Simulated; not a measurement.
**GaN: band gap against strain**

GaN (zinc blende, F-43m, 11.376 Å³/atom at rest, cube axes along x, y and z) under a strain ε along a cube axis (axis z), the other axes held. PBEsol in a plane-wave DFT program (PAW, default set), 420 eV, 13×13×13 Γ-centred mesh, Fermi-Dirac smearing 0.05 eV; ions are relaxed within the symmetry of each cell. Gaps are the smallest over the k-mesh and a band path, without spin-orbit coupling; in all rows the valence edge lies at Γ and the conduction edge at Γ.

Here s stands for strain and Eg for gap.

```csv
strain (%),gap (eV)
-3.00,?
-1.50,1.751
-1.00,1.734
-0.50,1.719
0.00,1.702
```

Task: Using a straight line, estimate the missing Eg at s = -3.00 from the other rows, showing the fit.

Result: Means: s -0.75000, Eg 1.7265. About the means, the sum of products is -0.040500 and the sum of squares of s is 1.2500; the slope is their ratio. Least squares gives Eg = 1.7022 - 0.03240·s. Residuals (row less fit): 0.0002, -0.0006, 0.0006, -0.0002; standard error 0.0006 (degrees of freedom: 2). Over these rows the gap moves by -3.2 ± 0.06 eV per unit strain. At the withheld row, Eg = 1.7022 - 0.03240 × (-3.0) = 1.7994 eV. The calculation gives 1.802 eV, 0.0026 eV above the prediction (2.6 % of the range of Eg in the table). The row lies outside the fitted rows, so this is an extrapolation. From the scatter of the fitted rows alone, a prediction at this place has a standard error of 0.0015 eV, so the miss is 1.7 times that.

With so few degrees of freedom, a miss of this size can come from the scatter of the fitted rows alone, so it doesn't show that the gap curves with strain. GaN is here a metastable form; wurtzite is the usual one. Rows are the converged runs of the series near zero and its far end; series whose fitted rows scatter by over a few per cent of the range, as at a crossing or softening among them, aren't shown in this form. Most that stay on the fit to the last digits aren't either.
